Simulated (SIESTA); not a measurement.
Input and output of a self-consistent single point for CdIn2O4 (Fd-3m, 14 atoms in the cell) (SIESTA).

Computed with GGA PBE, numerical atomic orbitals SZP, PseudoDojo PBE standard norm-conserving potentials (rewritten from UPF to PSML) in SIESTA.

```xyz
14
Lattice="0.0000 4.6368 4.6368 4.6368 0.0000 4.6368 4.6368 4.6368 0.0000" Properties=species:S:1:pos:R:3 pbc="T T T"
Cd     2.3184     2.3184     2.3184
Cd     0.0000     0.0000     0.0000
In     5.7961     3.4776     3.4776
In     3.4776     3.4776     5.7961
In     3.4776     5.7961     3.4776
In     5.7961     5.7961     5.7961
O      7.9916     7.9916     7.9916
O      3.6005     5.6732     5.6732
O      5.9189     5.9189     7.9916
O      5.6732     3.6005     5.6732
O      7.9916     5.9189     5.9189
O      3.6005     3.6005     3.6005
O      5.9189     7.9916     5.9189
O      5.6732     5.6732     3.6005
```

Reference input (self-consistent single point, DFT, GGA PBE, numerical atomic orbitals DZP, PseudoDojo PBE standard norm-conserving potentials (rewritten from UPF to PSML)): XC.functional = GGA; XC.authors = PBE; potentials = PseudoDojo PBE standard; PAO.BasisSize = DZP; PAO.EnergyShift = 0.01 Ry; MeshCutoff = 400 Ry; kgrid.MonkhorstPack = 5 5 5; OccupationFunction = FD; ElectronicTemperature = 10 K; MaxSCFIterations = 150; SCF.Mixer.Method = Pulay; SCF.Mixer.Weight = 0.2. This run's input differs from it in these lines:

```diff
@@ -37,3 +37,3 @@
 XC.authors                   PBE
-PAO.BasisSize                DZP
+PAO.BasisSize                SZP
 PAO.EnergyShift              0.01 Ry
```

Output (repeated stretches shortened):

```
        iscf     Eharris(eV)        E_KS(eV)     FreeEng(eV)     dDmax    Ef(eV) dHmax(eV)
   scf:    1   -20318.411315   -20350.354630   -20350.354630  1.843633 -5.367415 10.593855
   scf:    2   -20374.757422   -20364.174391   -20364.174391  0.134023 -5.025841  6.190727
   scf:    3   -20368.604950   -20367.907268   -20367.907268  0.140313 -4.847041  1.505482
   scf:    4   -20367.196806   -20367.791948   -20367.791948  0.054882 -5.675984  1.012761
   scf:    5   -20368.112548   -20368.077368   -20368.077368  0.038985 -5.556218  0.141846
   scf:    6   -20368.081109   -20368.082825   -20368.082825  0.006376 -5.599295  0.055334
   scf:    7   -20368.083871   -20368.083622   -20368.083622  0.001971 -5.566947  0.031469
   scf:    8   -20368.083631   -20368.083632   -20368.083632  0.000608 -5.578369  0.005088
   scf:    9   -20368.083646   -20368.083640   -20368.083640  0.000145 -5.577013  0.002359
   scf:   10   -20368.083642   -20368.083641   -20368.083641  0.000099 -5.576900  0.000968
   scf:   11   -20368.083642   -20368.083642   -20368.083642  0.000012 -5.577384  0.000468
   scf:   12   -20368.083642   -20368.083642   -20368.083642  0.000009 -5.577243  0.000003
SCF Convergence by DM+H criterion
max |DM_out - DM_in|         :     0.0000094808
max |H_out - H_in|      (eV) :     0.0000028321
SCF cycle converged after 12 iterations

Using DM_out to compute the final energy and forces

siesta: E_KS(eV) =           -20368.0836

siesta: E_KS - E_eggbox =    -20368.0836

siesta: Atomic forces (eV/Ang):
     1    0.000057    0.000057    0.000057
     2   -0.000057   -0.000057   -0.000057
     3   -0.000000    0.000000    0.000000
     4    0.000000    0.000000   -0.000000
     5    0.000000   -0.000000    0.000000
     6   -0.000000   -0.000000   -0.000000
     7    0.163477    0.163477    0.163477
     8   -0.163191    0.163216    0.163216
     9   -0.163216   -0.163216    0.163191
    10    0.163216   -0.163191    0.163216
    11    0.163191   -0.163216   -0.163216
   [... lines left out ...]
siesta: FreeEng =    -20368.083642
   [... lines left out ...]
siesta:    -0.022555   -0.000033   -0.000033
siesta:    -0.000033   -0.022555   -0.000033
siesta:    -0.000033   -0.000033   -0.022555

siesta: Cell volume =        199.387023 Ang**3

siesta: Pressure (static):
siesta:                Solid            Molecule  Units
siesta:           0.00024565          0.00017167  Ry/Bohr**3
siesta:           0.02255480          0.01576229  eV/Ang**3
siesta:          36.13677391         25.25396510  kBar
```

The run converged in 12 iterations. Against the reference run the pressure goes from 2.11 to 3.61 GPa, the largest force goes from 0.109 to 0.283 eV/Å and the gap on the mesh goes from 1.015 to 0.939 eV.

The starting cell comes from a database of computed structures (which also holds hypothetical and non-ambient phases and stackings), without a prior relaxation at this level. Its lattice was rescaled by a random factor within 2.5 % of one. Values carry the incompleteness of an atom-centred basis.

Cost on one core of a shared machine: roughly 2 min.
